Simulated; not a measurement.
Starting structure for O on monolayer 1H MoS2, one in a 3x3 cell, started at the site 'top S'.

Host crystal: monolayer 1H MoS2, with a band gap (PBE, scalar-relativistic without spin-orbit coupling).

```yaml
crystal:
  lattice:
    - [9.55396, 0.00000, 0.00000]
    - [-4.77698, 8.27397, 0.00000]
    - [0.00000, 0.00000, 22.50000]
  atoms:
    - { symbol: Mo, position: [0.11111, 0.22222, 0.50000] }
    - { symbol: Mo, position: [0.11111, 0.55556, 0.50000] }
    - { symbol: Mo, position: [0.11111, 0.88889, 0.50000] }
    - { symbol: Mo, position: [0.44444, 0.22222, 0.50000] }
    - { symbol: Mo, position: [0.44444, 0.55556, 0.50000] }
    - { symbol: Mo, position: [0.44444, 0.88889, 0.50000] }
    - { symbol: Mo, position: [0.77778, 0.22222, 0.50000] }
    - { symbol: Mo, position: [0.77778, 0.55556, 0.50000] }
    - { symbol: Mo, position: [0.77778, 0.88889, 0.50000] }
    - { symbol: S, position: [0.22222, 0.11111, 0.56945] }
    - { symbol: S, position: [0.22222, 0.44444, 0.56945] }
    - { symbol: S, position: [0.22222, 0.77778, 0.56945] }
    - { symbol: S, position: [0.55556, 0.11111, 0.56945] }
    - { symbol: S, position: [0.55556, 0.44444, 0.56945] }
    - { symbol: S, position: [0.55556, 0.77778, 0.56945] }
    - { symbol: S, position: [0.88889, 0.11111, 0.56945] }
    - { symbol: S, position: [0.88889, 0.44444, 0.56945] }
    - { symbol: S, position: [0.88889, 0.77778, 0.56945] }
    - { symbol: S, position: [0.22222, 0.11111, 0.43055] }
    - { symbol: S, position: [0.22222, 0.44444, 0.43055] }
    - { symbol: S, position: [0.22222, 0.77778, 0.43055] }
    - { symbol: S, position: [0.55556, 0.11111, 0.43055] }
    - { symbol: S, position: [0.55556, 0.44444, 0.43055] }
    - { symbol: S, position: [0.55556, 0.77778, 0.43055] }
    - { symbol: S, position: [0.88889, 0.11111, 0.43055] }
    - { symbol: S, position: [0.88889, 0.44444, 0.43055] }
    - { symbol: S, position: [0.88889, 0.77778, 0.43055] }
    - { symbol: O, position: [0.22222, 0.11111, 0.64768] }
```

Computed with PBE (plane waves to 420 eV, PAW).

Model: 28-atom slab, 2x2x1 mesh, Fermi-Dirac 0.01 eV, dipole correction, 1 atoms held, the rest relaxed; held to the part of the start's symmetry that mesh and held atoms allow; spin-polarised, no spin-orbit, no U, no dispersion correction. Held atoms (counted from 1): 5.

Q: Which atoms move most when this structure relaxes, how far, and what energy is gained?

A: the energy falls by 1.09 eV. The run ends with a moment of 0.0 μB a cell. At the end it is bonded to S. In PBE it is, or lies within 0.03 eV of, the lowest of the starts that converged. Moves over a fifth of the largest (Å, atoms counted from 1):

| atom | Δx | Δy | Δz |
|---|---|---|---|
| O28 | 0.00 | 0.00 | -0.37 |
| S10 | 0.00 | 0.00 | -0.09 |

Path of the relaxation:

```csv
step,E − E_final (eV),largest force component (eV/Å)
1,1.090,5.599
2,0.485,4.703
3,0.210,5.536
4,0.008,0.786
5,0.000,0.127
6,0.000,0.003
7,0.000,0.003
```
